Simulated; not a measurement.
Start from AgBr in the rock salt structure (space group Fm-3m, No. 225; a = 5.785 Å). Axes: x, y, z lie along the cube axes.

All numbers come from r2SCAN (PAW; 500 eV plane waves; no spin-orbit coupling).

Base values:

- Electron mass: 0.22 mₑ (at Γ)
- Valley order: Γ 1.29 eV; X along ⟨100⟩ 2.24 eV
- Shortest interatomic distance: 289.2 pm

Modification: uniaxial stress, 1 GPa compression along z; all other stress components relax to zero.

Question: How does this affect the electron mass?

Answer: The electron mass changes from 0.22 mₑ (at Γ) to 0.21 mₑ along z, 0.22 mₑ across (at Γ).

Question: Estimate the effect on the valley order.

Answer: The valley order (the lowest conduction-band minima on the path, energy above the VBM, named in the base's zone) becomes Γ 1.21 eV; X along [001] 2.11 eV; X along [100] 2.15 eV (base: Γ 1.29 eV; X along ⟨100⟩ 2.24 eV).

Question: How does this affect the shortest interatomic distance?

Answer: The shortest interatomic distance drops by 6.1 pm to 283.1 pm.

The levels and masses belong to the bands next to the band gap. Load acts through the strain it causes; cell and atoms are relaxed under it. Masses are band curvatures over ±0.01 Å⁻¹ around the edge. Beyond what the load breaks, stability against distortions was not tested.
